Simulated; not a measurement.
Start of a relaxation of wurtzite AlN, (0001) cell, strained to GaN +3.0% (held in plane at the lattice of GaN strained by +3 %):

```
CELL_PARAMETERS angstrom
      3.31469     0.00000     0.00000
     -1.65734     2.87060     0.00000
      0.00000     0.00000     4.81391
ATOMIC_POSITIONS crystal
  Al 0.33333 0.66667 0.00000
  N  0.33333 0.66667 0.37600
  Al 0.66667 0.33333 0.50000
  N  0.66667 0.33333 0.87600
```

All values below come from PBE (plane waves to 420 eV, PAW). Spin–orbit coupling is left out. Its k-point mesh 12×12×7, Fermi–Dirac width 0.01 eV.

Held fixed: cell quantities a, b, angles; free forces relaxed under 0.01 eV/Å.

Question: What does it relax into, and how much energy is released?

Answer: The energy falls by 0.159 eV, and the end has space group P6_3mc, which the start had and the run cannot lower.

```
CELL_PARAMETERS angstrom
      3.31469     0.00000     0.00000
     -1.65734     2.87060     0.00000
      0.00000     0.00000     4.81231
ATOMIC_POSITIONS crystal
  Al 0.33333 0.66667 0.98811
  N  0.33333 0.66667 0.38789
  Al 0.66667 0.33333 0.48811
  N  0.66667 0.33333 0.88789
```
